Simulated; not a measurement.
Consider O vacancy in TiO2 (Pbcn), charge state +2. The step: a nearby O atom hops onto the vacant site; the atom moves 2.66 Å along (-0.04, -0.48, -0.01) of the unit cell; the moving atom starts with neighbours Ti at 1.89, Ti at 2.00, Ti at 2.05 Å and ends with Ti at 1.89, Ti at 1.92, Ti at 2.21 Å. DFT values are from the program (plane-wave PAW, 420 eV unless said) in a cell of 96 host sites, spin-restricted, static, with no finite-size correction. The charge state is imposed; whether it is stable for some Fermi level was not computed. Forms of the defect that were not tried may lie lower. For the PBE band: the saddle point's order was not checked.

```json
[
 {"Level": "CHGNet universal potential (has no charge state), its own band", "Forward barrier (eV)": "0.99", "Cost of the band or of the saddle's single point": "-"},
 {"Level": "PBE, the Γ point alone, band relaxed", "Forward barrier (eV)": "1.19", "Cost of the band or of the saddle's single point": "roughly 30 core-minutes"},
 {"Level": "PBE, a 2×2×2 k-point mesh shifted by half a step, same geometries", "Forward barrier (eV)": "1.20", "Cost of the band or of the saddle's single point": "about 7 core-minutes (a rough figure)"}
]
```

The program is a quantum-chemistry and plane-wave code.
